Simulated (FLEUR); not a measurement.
Input and output of a self-consistent single point for ZrBeB (P-6m2, 3 atoms in the cell) (FLEUR).

Method of the run: PBEsol, all-electron FLAPW (FLEUR), scalar-relativistic valence with spin-orbit coupling in second variation (FLEUR).

```xyz
3
Lattice="3.4133 0.0000 0.0000 -1.7066 2.9560 0.0000 0.0000 0.0000 3.4960" Properties=species:S:1:pos:R:3 pbc="T T T"
Zr     0.0000     0.0000     0.0000
Be     0.0000     1.9707     1.7480
B      1.7066     0.9853     1.7480
```

Reference input (self-consistent single point, DFT, PBEsol, all-electron FLAPW (FLEUR), scalar-relativistic valence): Kmax = 4.7 1/bohr; GmaxXC = 18.8 1/bohr; xcFunctional = PBEs; jspins = 1; l_soc = F; mode = gauss; fermiSmearingEnergy = 0.00367493 Htr; mesh (inpgen div1-3) = 11 11 9; inpgen gamma flag = false; Gmax = 18.8 1/bohr; numbands = 0; maxIterBroyd = 40. This run's input differs from it in these lines:

```diff
@@ -17,2 +17,3 @@
 &kpt div1=11 div2=11 div3=9 /
+&soc 0.0 0.0 /
 &end /
@@ -30,5 +31,5 @@
       <magnetism jspins="1"/>
-      <soc l_soc="F" theta="0.0" phi="0.0" spav="F"/>
+      <soc l_soc="T" theta="0.0" phi="0.0" spav="F"/>
       <expertModes spex="0" secvar="F"/>
-      <geometryOptimization l_f="T" forcealpha="1.0" forcemix="BFGS" epsdisp="0.00001" epsforce="0.00001"/>
+      <geometryOptimization l_f="F" forcealpha="1.0" forcemix="BFGS" epsdisp="0.00001" epsforce="0.00001"/>
       <ldaU l_linMix="F" mixParam="0.05" spinf="1.0"/>
```

The program printed (abridged):

```
 Iteration:     1   Distance:      13.16898431 me/bohr^3
 Iteration:     2   Distance:      11.47881544 me/bohr^3
 Iteration:     3   Distance:       4.69443715 me/bohr^3
 Iteration:     4   Distance:       4.62899466 me/bohr^3
 Iteration:     5   Distance:       1.07330094 me/bohr^3
   [... 6 lines left out ...]
 Iteration:    12   Distance:       0.00054213 me/bohr^3
 Iteration:    13   Distance:       0.00046808 me/bohr^3
 Iteration:    14   Distance:       0.00016798 me/bohr^3
 Iteration:    15   Distance:       0.00000926 me/bohr^3
 Run finished successfully
 Stop message:
   all done

[file out, last iteration]
             iter=     15
[...]
          total density-effective poten   -5.8994489715E+03
          total charge density-energy d   -1.1907095178E+02
 Updated energy parameters for spin:           1
[...]
 fermi energy and band-weighting factors:

[...]
FERMIE:
          first approx. to ef    (T=0)  :   0.380402 htr   (energy of the highest occ. eigenvalue)
          number of occ. states  (T=0)  :       3469
          first approx. to seigv (T=0)  :  -7.455092 htr
          sum of weights of occ. states :  17.004591
          sum of semicore charge        :   0.000000 e
          fermi energy=   0.37979 har   work function= -10.33460 ev
          number of valence electrons=  34.00000
     band-weighting factor for spin=    1
     k-point=    1
   [... lines left out ...]
     k-point=   45
     k-point=   46
     k-point=   47
     k-point=   48
     k-point=   49
     k-point=   50
     k-point=   51
     k-point=   52
     k-point=   53
     k-point=   54
     k-point=   55
     k-point=   56
     k-point=   57
     k-point=   58
     k-point=   59
     k-point=   60
     k-point=   61
     k-point=   62
     k-point=   63
     k-point=   64
     k-point=   65
     k-point=   66
     k-point=   67
      0.0
```

The run converged in 15 iterations. 

The starting cell comes from a database of computed structures (which also holds hypothetical and non-ambient phases and stackings), without a prior relaxation at this level. Values depend on the basis (sphere radii, cutoffs, local orbitals), which need not be converged.

Cost on one core of a shared machine: roughly 4 min.
